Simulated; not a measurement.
Input and output of a relaxation of cell and atoms for NbZn3 (Pm-3m, 4 atoms in the cell).

Computed with LDA (PW92), default PAW files made with PBE (plane waves).

The change in words: atoms on their sites; basis.ecutwfc: 420 eV → 355 eV; relax: default → cell and atoms. Reference geometry:
```
CELL_PARAMETERS angstrom
      3.89825     0.00000     0.00000
      0.00000     3.89825     0.00000
      0.00000     0.00000     3.89825
ATOMIC_POSITIONS crystal
  Nb 0.00000 0.00000 0.01283
  Zn 0.50000 0.00000 0.50000
  Zn 0.00000 0.50000 0.50000
  Zn 0.50000 0.50000 0.00000
```

Reference input (self-consistent single point, DFT, LDA (PW92), plane waves, default PAW files made with PBE): basis.ecutwfc = 420 eV; kpoints.mp_grid.grid = 7 7 7; hamiltonian.xc = lda; hamiltonian.pseudopotentials = {kind: paw} (the program's default PAW files); scf.occupations.method = gaussian; scf.occupations.width = 0.1 eV. This run's input differs from it in these lines:

Input:
```diff
@@ -7,3 +7,3 @@
   atoms:
-    - { symbol: Nb, position: [0.000000, 0.000000, 0.012826] }
+    - { symbol: Nb, position: [0.000000, 0.000000, 0.000000] }
     - { symbol: Zn, position: [0.500000, 0.000000, 0.500000] }
@@ -12,3 +12,3 @@
 basis:
-  ecutwfc: 420.0 eV
+  ecutwfc: 355.0 eV
 kpoints:
@@ -24,2 +24,4 @@
     width: 0.1 eV
+relax:
+  cell: {}
 output:
```

Output, abridged:

```
   [... SCF lines of the steps left out ...]
relax step   1: F+E_penalty+E_count = -14182.05909810 eV  Δ(F+E_penalty+E_count) = +0.000e0 eV  max|allowed force component| = 2.282e-28 eV/Å  Δτ_max = 0.0000 Å  P = -6.477 GPa  Ω = 59.239 Å³  (7 SCF iters, dr2 threshold 1.00e-7 eV, accepted)
relax step   2: F+E_penalty+E_count = -14182.12140956 eV  Δ(F+E_penalty+E_count) = -6.231e-2 eV  max|allowed force component| = 7.622e-30 eV/Å  Δτ_max = 0.0000 Å  P = +3.053 GPa  Ω = 55.563 Å³  energy of the carried Pulay correction = +1.714e-2 eV  [...]
   [... lines left out ...]
relax step   6: F+E_penalty+E_count = -14182.11742803 eV  Δ(F+E_penalty+E_count) = -6.369e-4 eV  max|allowed force component| = 4.707e-29 eV/Å  Δτ_max = 0.0000 Å  P = +0.002 GPa  Ω = 56.507 Å³  energy of the carried Pulay correction = +5.333e-4 eV  [...]
relax step   7: F+E_penalty+E_count = -14182.11703913 eV  Δ(F+E_penalty+E_count) = +3.889e-4 eV  max|allowed force component| = 2.386e-29 eV/Å  Δτ_max = 0.0000 Å  P = -0.007 GPa  Ω = 56.507 Å³  stress off target by 6.54e-3 GPa  SCF on the basis [...]
basis re-selected at this cell: Δ(F+E_penalty+E_count) = +3.889e-4 eV, ΔP = -0.009 GPa vs the last step
the relaxation is at rest under the 48 symmetry operations that the run kept from its start: a minimum is not shown …
Free energy (F): -14182.117039 eV
Internal energy: -14182.114539 eV  (E = F + TS)
E sigma→0 (E₀):  -14182.115789 eV
Entropy (-TS):   -0.002500 eV (-0.625 meV/atom)
Fermi energy:    14.175472 eV
--- Forces (eV/Å), atoms counted from 1 ---
  atom   1  Nb    -0.00000000    -0.00000000    -0.00000000
   [... zero for the other atoms too ...]
   [... lines left out ...]
  cell:  # Å, volume = 56.5075 Å³
   [... lines left out ...]
  atoms:
    - { symbol: Nb, position: [3.063109255486612e-33, 1.6468329330576081e-34, -6.587331732229979e-35] }
    - { symbol: Zn, position: [0.49999999999999994, -3.623032452726389e-34, 0.49999999999999994] }
    - { symbol: Zn, position: [-3.623032452725745e-34, 0.49999999999999994, 0.49999999999999994] }
    - { symbol: Zn, position: [0.49999999999999994, 0.49999999999999994, -6.587331732229417e-35] }
```

The run converged. 

Summary of the result:
Free energy E − TS (on the zero of these files): -14182.1170 eV
Fermi level (on the code's own zero): 14.18 eV
Pressure: -0.01 GPa
Final cell: a = b = c = 3.837 Å, α = β = γ = 90.00°
Final volume per atom: 14.13 Å³
Relaxation steps: 7

The starting cell comes from a database of computed structures (which also holds hypothetical and non-ambient phases and stackings), without a prior relaxation at this level. Its lattice was rescaled by up to half a per cent. Spin polarisation is off. The relaxation keeps the symmetry of its start, so its end need not be a minimum. The program's pressure includes its estimate of the finite-basis (Pulay) stress. Without the estimate this run gives -0.78 GPa. The cutoff lies below the one recommended for these files.
